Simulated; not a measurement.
**What uniaxial strain ε_zz = −1.00 % does to SrO**

Consider SrO in the rock salt structure (space group Fm-3m, No. 225; a = 5.122 Å). Axes: x, y, z lie along the cube axes.

The change: the cell is compressed by 1.00 % along z with no lateral relaxation; the atoms relax in the strained cell.

Calculations: unnamed code, PBEsol, PAW, cutoff 420 eV, spin-orbit coupling left out. k-mesh 11×11×11 (Γ-centred); smearing 0.05 eV (Fermi–Dirac).

Space group: I4/mmm (No. 139) (base Fm-3m (No. 225))
Shortest interatomic distance: 2.536 Å (base 2.561 Å)
Energy relative to the base (free energy F): +1.0 meV/atom
Pressure (mean of the normal stresses, compression positive): 0.98 GPa (base 0.00 GPa)
Band gap: 3.14 eV (base 3.20 eV)
Gap character: indirect, Γ → M
Smallest direct gap: 3.23 eV (base 3.26 eV)
Electron mass: 1.2 mₑ along k, 0.39 mₑ across (at M, the cubic cell's X point along z) (base 1.2 mₑ along k, 0.39 mₑ across (at X))
Valence-band top at Γ (three highest levels, from the VBM): 0.00, -0.04, -0.04 eV (base 0.00, 0.00, 0.00 eV)
Stress (xx, yy, zz, yz, xz, xy; compression positive): (0.50, 0.50, 1.96, 0.00, 0.00, 0.00) GPa

Final structure:

```yaml
crystal:
  lattice:
    - [0.00000, 2.56121, 2.53560]
    - [2.56121, 0.00000, 2.53560]
    - [2.56121, 2.56121, 0.00000]
  atoms:
    - { symbol: Sr, position: [0.00000, 0.00000, 0.00000] }
    - { symbol: O, position: [0.50000, 0.50000, 0.50000] }
```

Effective masses come from finite differences of ±0.01 Å⁻¹. Along k means along the line from Γ to the band edge. Stability against distortions was not tested. Labels are those of the standard path for the cell's own space group.
